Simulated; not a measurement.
The parent structure is ZnSnP₂ in the chalcopyrite structure (space group I-42d, No. 122; a = 5.622 Å, c = 11.281 Å).

Levels (PAW): PBEsol (420 eV, no SOC); HSE06 (420 eV, no spin-orbit coupling).

The geometry is relaxed with PBEsol.

* **PBEsol lowest conduction level above the VBM at special points**: Γ 0.80 eV; X 1.04 eV; M 1.23 eV

Predict the lowest conduction level above the VBM at special points from HSE06.

The lowest conduction level above the VBM at special points becomes Γ 1.72 eV; X 1.89 eV; M 1.97 eV (PBEsol: Γ 0.80 eV; X 1.04 eV; M 1.23 eV).

Single points use the geometry relaxed with PBEsol. The levels and masses belong to the bands next to the band gap. No phonon test of stability was made.
